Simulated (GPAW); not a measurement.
Worked example: self-consistent single point of SnS in the zinc-blende structure (F-43m, 2 atoms in the cell; not the stable phase, which is orthorhombic, Pnma) in GPAW.

Method: PBEsol, GPAW PAW datasets PBEsol (made by gpaw-setup) (plane waves; GPAW 25.7.0).

The change in words: lattice scaled by 0.98. Reference geometry:
```
SnS
1.0
    0.00000     3.26514     3.26514
    3.26514     0.00000     3.26514
    3.26514     3.26514     0.00000
Sn S
1 1
Direct
  0.00000   0.00000   0.00000
  0.75000   0.75000   0.75000
```

Reference input (self-consistent single point, DFT PBEsol, plane waves, GPAW PAW datasets PBEsol (made by gpaw-setup)): mode = pw; ecut = 550 eV; xc = PBEsol; kpts = 5 5 5; mesh shift (steps) = 0 0 0; occupations.name = methfessel-paxton; occupations.width = 0.1 eV; occupations.order = 0; nbands = -4; convergence.density = 1e-05 e/electron; convergence.energy = 1e-05 eV/electron; convergence.bands = -2. This run's input differs from it in these lines:

```diff
@@ -5,5 +5,5 @@
 atoms = Atoms(['Sn', 'S'],
-              cell=[[0.000000, 3.265140, 3.265140],
-                    [3.265140, 0.000000, 3.265140],
-                    [3.265140, 3.265140, 0.000000]],
+              cell=[[0.000000, 3.199837, 3.199837],
+                    [3.199837, 0.000000, 3.199837],
+                    [3.199837, 3.199837, 0.000000]],
               scaled_positions=[[0.000000, 0.000000, 0.000000],
```

Output, abridged:

```
     iter     time        total  log10-change:
                         energy   eigst   dens
iter:   1 --:--:--    -9.440980   +0.54
iter:   2 --:--:--    -9.345584   -0.41  -1.17
iter:   3 --:--:--    -9.048034   -1.12  -1.23
iter:   4 --:--:--    -9.037387   -1.86  -1.60
iter:   5 --:--:--    -9.040749   -2.90  -1.72
iter:   6 --:--:--    -9.032159   -3.11  -2.10
iter:   7 --:--:--    -9.032083   -4.44  -2.78
iter:   8 --:--:--    -9.031977c  -4.75  -2.72
iter:   9 --:--:--    -9.031781   -4.70  -3.00
iter:  10 --:--:--    -9.031781c  -5.76  -3.77
iter:  11 --:--:--    -9.031762c  -6.40  -3.78
   [... lines left out ...]
iter:  14 --:--:--    -9.031745c  -7.00  -3.87
iter:  15 --:--:--    -9.031756c  -7.10  -4.01
iter:  16 --:--:--    -9.031756c  -8.25c -4.10
iter:  17 --:--:--    -9.031755c  -6.71  -4.08
iter:  18 --:--:--    -9.031752c  -7.09  -4.14
iter:  19 --:--:--    -9.031752c  -8.13c -4.12
iter:  20 --:--:--    -9.031754c  -7.10  -4.13
iter:  21 --:--:--    -9.031753c  -8.66c -4.23
iter:  22 --:--:--    -9.031755c  -7.09  -4.25
iter:  23 --:--:--    -9.031755c  -7.50c -4.43
iter:  24 --:--:--    -9.031755c  -8.00c -4.76
iter:  25 --:--:--    -9.031755c  -8.46c -4.88
iter:  26 --:--:--    -9.031755c  -9.17c -5.04c
Converged after 26 iterations.

Dipole moment: (2.129248, 2.129248, 2.129248) |e|*Ang

Energy contributions relative to reference atoms: (reference = -178776.102675)

Kinetic:        +10.782276
Potential:      -11.859534
External:        +0.000000
XC:              -8.027181
Entropy (-ST):   -0.002567
Local:           +0.073968
SIC:             +0.000000
--------------------------
Free energy:     -9.033038
Extrapolated:    -9.031755

Showing only first 2 kpts
 Kpt  Band  Eigenvalues  Occupancy
  0     8      1.06381    2.00000
  0     9      1.06381    2.00000
  0    10      5.38542    0.00000
  0    11      5.38542    0.00000

  1     8      0.53696    2.00000
  1     9      2.26855    2.00000
  1    10      4.44729    0.00000
  1    11      6.31750    0.00000

Fermi level: 3.59859

Gap: 0.236 eV
Transition (v -> c):
   [... lines left out ...]
Direct/indirect transitions are different
Direct gap: 0.657 eV
Transition at: (s=0, k=7, n=9, [0.40, 0.40, 0.00])
Energy (eV): -9.031755

Forces in eV/Ang:
  0 Sn    0.00000   -0.00000   -0.00000
  1 S     0.00000   -0.00000    0.00000

Stress tensor:
    -0.000689     0.000000     0.000000
     0.000000    -0.000689     0.000000
     0.000000     0.000000    -0.000689
Stress (GPa, Voigt): [-0.1103 -0.1103 -0.1103  0.      0.      0.    ]
```

The run converged in 26 iterations. GPAW prints stress with tension positive. Against the reference run the free energy goes down by 11.0 meV/atom, the pressure goes from -1.95 to 0.11 GPa and the gap on the mesh goes from 0.430 to 0.236 eV.

The starting cell comes from a database of computed structures (which also holds hypothetical and non-ambient phases and stackings), without a prior relaxation at this level. For this run, on top of that: lattice scaled by 0.98.
